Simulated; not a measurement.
Output of an unnamed-code run (abridged):

```
WARN basis.ecutwfc = 420 eV, the default
WARN dft: RAYON_NUM_THREADS=1 ignored (pool sized by the plan → 1); use --threads N
Pseudopotentials: kind: paw
Pseudopotential: K, paw, valence charge 9
Pseudopotential: Br, paw, valence charge 7
Crystal: 2 atoms, lattice volume = 67.663 Å³
Basis set: ecut = 420 eV, 1363 PW (Γ), exchange–correlation on 64×64×64 points (8 copies of the dense FFT grid, shifted against one another)
Bands: 12, of which v1, the nominal top of the filled ones, is band 8 counted from 1 (7 counted from 0)
Symmetry: 48 space group operations
Space group: Fm-3m (ITA 225), of the structure as read, at distance tolerance 4.1e-5 Å
k-points: 16 of 216
Initial density: superposition of atomic densities (chi_scale 0.1, normalization cell, long waves kept (reshape's long-wave potential 0.00 eV rms))
Initial wavefunctions: pseudopotential atomic-orbital guess
Eigensolver: davidson
Functional: x = pbe(κ = 0.804, μ = 0.2195149727645171), c = pbe(β = 0.06672455060314922)
SCF iter   1: F=—  HF=-4325.139997 eV  |F-HF|=—  |Δ(HF+E_count)|=         —  Δρ=3.68e-2  dr2=1.49e0  ethr=3.10e-3  ⟨swp⟩=6.6  Hψ=1246  notcnv=0
all-band conjugate gradients solve this SCF's bands
preconditioner: auto → none
SCF iter   2: F=—  HF=-4324.478135 eV  |F-HF|=—  |Δ(HF+E_count)|=   6.62e-1  Δρ=8.42e-3  dr2=6.76e-2  ethr=3.10e-3  ⟨swp⟩=3.0  Hψ=553  notcnv=0
SCF iter   3: F=—  HF=-4324.472750 eV  |F-HF|=—  |Δ(HF+E_count)|=   5.38e-3  Δρ=3.93e-3  dr2=9.52e-3  ethr=4.23e-4  ⟨swp⟩=2.8  Hψ=352  notcnv=0
SCF iter   4: F=—  HF=-4324.477161 eV  |F-HF|=—  |Δ(HF+E_count)|=   4.41e-3  Δρ=8.33e-4  dr2=6.00e-4  ethr=5.95e-5  ⟨swp⟩=2.5  Hψ=319  notcnv=0
SCF iter   5: F=—  HF=-4324.477652 eV  |F-HF|=—  |Δ(HF+E_count)|=   4.90e-4  Δρ=1.16e-4  dr2=8.46e-6  ethr=3.75e-6  ⟨swp⟩=2.0  Hψ=343  notcnv=0
SCF iter   6: F=—  HF=-4324.477668 eV  |F-HF|=—  |Δ(HF+E_count)|=   1.58e-5  Δρ=1.39e-5  dr2=1.92e-7  ethr=5.28e-8  ⟨swp⟩=2.2  Hψ=304  notcnv=0
SCF iter   7: F=-4324.477668 eV  HF=-4324.477668 eV  |F-HF|=6.55e-10  |Δ(HF+E_count)|=   6.42e-8  Δρ=1.67e-6  dr2=1.65e-9  ethr=6.25e-10  ⟨swp⟩=6.0  Hψ=1018  notcnv=0
SCF 1 converged in 7 iterations: F = -4324.477668 eV  dr2 = 1.65e-9
SCF converged after 7 iterations
Free energy (F): -4324.477668 eV
Harris-Foulkes:  -4324.477668 eV  (|F-HF|=6.55e-10)
Internal energy: -4324.477668 eV  (E = F + TS)
E sigma→0 (E₀):  -4324.477668 eV
Fermi energy:    3.817694 eV
--- Per-component energies (eV) ---
  E_band       = -126.091846
  E_kinetic    = 388.273085
  E_local      = -794.464284  (includes V_loc(G=0)·N_el)
  E_nonlocal   = 64.111157
  E_hartree    = 263.172573
  E_xc         = -333.648918
  E_vxc        = -275.932270  (∫ρ·V_xc dr)
  E_paw        = -3095.672286  (= ΣΔE_a)
  E_vpaw       = -34.424734  (= ΣTr[D̂ρ^β])
  E_aug_tail   = -0.000006  (compensation charges beyond the density's cutoff)
  E_ewald      = -816.248989
  E_smearing   = -0.000000  (= −TS)
  E_closure    = 0.000000  (closes the sum)
  Σ components = -4324.477668   (vs F -4324.477668, Δ=0.00e0)
--- Forces (eV/Å), atoms counted from 1 ---
  atom   1  K     -0.00000000    -0.00000000    -0.00000000
  atom   2  Br     0.00000000    -0.00000000     0.00000000
  max |Σ_I F_I| component: 4.21e-30 eV/Å
--- Stress (GPa, compression-positive) ---
        1.885552       0.000000      -0.000000
       -0.000000       1.885552       0.000000
        0.000000      -0.000000       1.885552
  P = ⅓ Tr σ = 1.8856 GPa (18.856 kbar)
  The stress holds the Pulay correction. Without it, at fixed plane waves, as pw.x and ABINIT print it: P = 1.8819 GPa
--- Band table (eV; the first three rows and the last of 16) ---
  k-point 0: bands = ["-26.1494", "-10.8670", "-9.6319", "-9.6319", "-9.6319", "1.5038", "1.5038", "1.5038", "6.1078", "9.1142", "9.1142", "9.1142"]
  k-point 1: bands = ["-26.1475", "-10.9232", "-9.6335", "-9.6335", "-9.5545", "1.0981", "1.4003", "1.4003", "6.8012", "8.9890", "9.4571", "9.4571"]
  k-point 2: bands = ["-26.1436", "-11.0203", "-9.6366", "-9.6366", "-9.4139", "0.4659", "1.2077", "1.2077", "7.8808", "9.3704", "10.3742", "10.3742"]
  k-point 15: bands = ["-26.1393", "-10.8357", "-9.7306", "-9.6954", "-9.5594", "0.7394", "0.9722", "1.0179", "8.0899", "9.6762", "9.9489", "10.9651"]
```

The structure:

```xyz
2
Lattice="0.0000 3.2342 3.2342 3.2342 0.0000 3.2342 3.2342 3.2342 0.0000" Properties=species:S:1:pos:R:3 pbc="T T T"
K      0.0000     0.0000     0.0000
Br     3.2342     3.2342     3.2342
```

Q: Write an input that gives this output.

A: Other spellings and defaults could give the same log, and not every line can be read from it. The input that was run (DFT, PBE, plane waves, PAW files):

Unnamed-code input:
```yaml
crystal:
  lattice:
    - [0.00000000, 3.23425000, 3.23425000]
    - [3.23425000, 0.00000000, 3.23425000]
    - [3.23425000, 3.23425000, 0.00000000]
  atoms:
    - { symbol: K, position: [0.00000000, 0.00000000, 0.00000000] }
    - { symbol: Br, position: [0.50000000, 0.50000000, 0.50000000] }
kpoints:
  mp_grid:
    grid: [6, 6, 6]
hamiltonian:
  xc: pbe
  pseudopotentials:
    paw: { folder: ./paw }
    kind: paw
scf:
  occupations:
    method: fermi_dirac
    width: 0.0015 Ry
output:
  forces: true
  eigenvalues: true
  stress: true
```

The starting cell comes from a database of computed structures (which also holds hypothetical and non-ambient phases and stackings), without a prior relaxation at this level. Its lattice was rescaled by a random factor within 2.5 % of one. The unnamed code's pressure includes its estimate of the finite-basis (Pulay) stress.

The unnamed code is a first-principles code.
